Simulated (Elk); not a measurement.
Band structure of AlFe (P1, 2 atoms in the cell).

```yaml
crystal:
  lattice:
    - [2.84551, 0.00000, 0.00000]
    - [0.00000, 2.84551, 0.00000]
    - [0.00000, 0.00000, 2.84551]
  atoms:
    - { symbol: Al, position: [0.00287, 0.99805, 0.00256] }
    - { symbol: Fe, position: [0.49713, 0.50195, 0.49744], spin: 4.0 }
```
(The spins are starting values, not results.)

Method of the run: PBE, all-electron FP-LAPW, Elk's shipped species files, APW+lo basis with extra local orbitals (Elk).

Settings: xctype = 20; spinpol = true; rgkmax = 7.5; stype = 0; swidth = 0.00499791 Ha; ngridk = 7 7 7; reducebf = 0.5; gmaxvr = 14 1/bohr; nxlo = 2; lorbcnd = true; rmtscf = 0.94; lmaxi = 3; nempty = 10 per atom; maxscl = 100.

The starting cell comes from a database of computed structures (which also holds hypothetical and non-ambient phases and stackings), without a prior relaxation at this level. Its atoms were displaced at random from the sites of space group no. 221. The moments shrank to a small part of their start, a low-spin state that need not be the lowest. Values depend on the basis (sphere radii, cutoffs, local orbitals), which need not be converged.

Levels in eV from the Fermi level, bands 9 to 16 of the first spin channel:
```csv
point,9,10,11,12,13,14,15,16
Γ,-2.29,-2.29,0.41,0.42,0.42,6.52,6.52,6.52
X,-6.11,-1.58,-0.69,-0.69,0.55,1.43,8.64,11.27
M,-2.37,-2.18,-2.17,-0.42,-0.42,1.00,3.68,4.79
R,-3.37,-3.37,1.04,1.04,3.02,3.02,3.02,4.46
```

Bands cross the Fermi level along this path, so the cell is metallic at this level.

The net moment of the cell came out as 0.60 μB.
